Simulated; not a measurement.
**Response to strain in Si**

The reference is Si (space group P6_3/mmc, No. 194; a = 3.851 Å, c = 6.365 Å; a cell from a computed database, its experimental status unchecked). Axes: x lies along a and z along c of the hexagonal cell.

Strains are applied to the cell and any free atomic positions relax; under biaxial strain the out-of-plane vector relaxes too.

Levels (PAW, earlier PAW set): PBE (420 eV, no spin-orbit coupling); r2SCAN (500 eV, no SOC).

The base cell above is that of PBE; each level relaxes its own structures.

Notes on the quantities. pressure: mean of the normal stresses, compression positive.

```tsv
case	pressure, PBE	pressure, r2SCAN
biaxial strain −1.88 %, plane normal [001], relaxed out of plane	2.91 GPa	3.19 GPa
biaxial strain −0.77 %, plane normal [001], relaxed out of plane	1.15 GPa	1.26 GPa
biaxial strain +0.59 %, plane normal [001], relaxed out of plane	-0.85 GPa	-0.93 GPa
isotropic strain −1.06 %	3.04 GPa	3.31 GPa
isotropic strain +0.92 %	-2.30 GPa	-2.52 GPa
isotropic strain +2.72 %	-6.00 GPa	-6.57 GPa
uniaxial strain ε_yy = +4.12 %	-3.25 GPa	-3.54 GPa
uniaxial strain ε_zz = −2.01 %	1.93 GPa	2.11 GPa
uniaxial strain ε_zz = −1.86 %	1.78 GPa	1.94 GPa
strain tensor (xx, yy, zz, yz, xz, xy) = (−0.77, +0.39, +0.28, +0.14, +1.52, +1.64) %	0.1 GPa	0.1 GPa
strain tensor (xx, yy, zz, yz, xz, xy) = (−0.91, +0.45, −1.86, −1.34, −1.95, −1.08) %	2.2 GPa	2.4 GPa
strain tensor (xx, yy, zz, yz, xz, xy) = (+1.90, +1.56, +0.47, +0.31, −2.63, −0.49) %	-3.16 GPa	-3.45 GPa
```

The two levels differ by at most about 0.6 GPa. They put the cases in the same order.

A case with no gap was solved on a k-mesh chosen for an insulator, which is coarse for it. Stability against distortions was not tested. This is not the structure that Si has at room temperature and ambient pressure.
